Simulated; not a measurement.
Seebeck coefficient (μV/K, mean over directions) of n-type MgSe (Fm-3m) against carrier density, PBEsol with spin-orbit coupling, rigid bands. Computed gap 1.64 eV; densities at which minority carriers matter at this gap, or further valleys turn the trend, are left out. Conductivity mass 0.29 mₑ (harmonic mean over directions), N_c = 1.3e19 cm⁻³ at 300 K.

```
electron density  300 K  500 K
----------------  -----  -----
1e16 cm⁻³          -830   -897
1e17 cm⁻³          -631   -698
1e18 cm⁻³          -433   -500
3e18 cm⁻³          -340   -406
1e19 cm⁻³          -241   -304
3e19 cm⁻³           [?]   -215
1e20 cm⁻³           [?]   -129
3e20 cm⁻³           [?]    -71
1e21 cm⁻³           -21    -35
```

**Question.** Some entries are withheld; supply them.

**Answer.** 
- 3e19 cm⁻³, 300 K: -157
- 1e20 cm⁻³, 300 K: -84
- 3e20 cm⁻³, 300 K: -43

Rigid bands with a gap fixed in temperature, one relaxation time for all states, no polarons or phonon drag, and whether or not such doping can be reached.
